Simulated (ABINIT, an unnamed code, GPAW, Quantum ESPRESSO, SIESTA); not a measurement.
**Mg (P6_3/mmc, 2 atoms in the cell) computed with different codes at matched settings**

Self-consistent single point.

```
Mg
1.0
    1.64352    -2.84666     0.00000
    1.64352     2.84666     0.00000
    0.00000     0.00000     5.33504
Mg
2
Direct
  0.33333   0.66667   0.25000
  0.66667   0.33333   0.75000
```

All programs got the same cell, k-point mesh and kind of occupations (in the unnamed code's words: kpoints.mp_grid.grid = 12 12 6; scf.occupations.method = fermi_dirac; scf.occupations.width = 0.1 eV); potentials, basis and cutoffs are each program's usual ones.

```json
[
 {"code": "GPAW", "model": "PBE, GPAW PAW datasets PBE (gpaw-data 1.0.1)", "pressure (GPa)": "-2.59", "k-points": "76", "cutoff": "800 eV"},
 {"code": "Quantum ESPRESSO", "model": "PBE, SSSP 1.1.2 efficiency (PBE) pseudopotentials", "pressure (GPa)": "-2.64", "k-points": "76", "cutoff": "35 Ry"},
 {"code": "unnamed code", "model": "PBE, default PAW files", "pressure (GPa)": "-2.53", "k-points": "76", "cutoff": "420 eV"},
 {"code": "ABINIT", "model": "PBE, norm-conserving pseudopotentials (PseudoDojo nc-sr-05 PBE standard)", "pressure (GPa)": "-2.53", "k-points": "76", "cutoff": "42 Ha"},
 {"code": "SIESTA", "model": "GGA PBE, numerical atomic orbitals TZP, PseudoDojo PBE standard norm-conserving potentials (rewritten from UPF to PSML)", "pressure (GPa)": "-0.99", "k-points": "477", "cutoff": "grid 350 Ry"}
]
```

The spread over the programs that give each value: pressure within 1.65 GPa.

The starting cell has typed, rounded lattice constants, without a prior relaxation at this level. Its lattice was rescaled by a random factor within 2.5 % of one.

Problem. Why do the programs differ, and what cannot be compared?

Solution. Differences of this kind can come from the potentials, where these differ, and from what each basis and cutoff leave unconverged. The valence holds different numbers of electrons (GPAW 20, Quantum ESPRESSO 4, the unnamed code 20, ABINIT 20, SIESTA 20). The zero of total energies and Fermi levels follows the potentials and each program's conventions, so they are not compared here. SIESTA uses small atom-centred bases, whose incompleteness enters pressures, forces and empty levels differently from a plane-wave cutoff. The unnamed code's pressure is given at a fixed set of plane waves, as the other plane-wave codes print theirs. The programs reduce the same mesh by symmetry to different extents, which changes the work and not the result. In the pressure, SIESTA (by 1.57) lies more than 1 GPa from the median of the plane-wave programs.

Left out of this page: CP2K (unsound by tests on forces, stress, charge or solver warnings); Elk and FLEUR (not drawn, or without a comparable value).

Keys are those of the unnamed code.
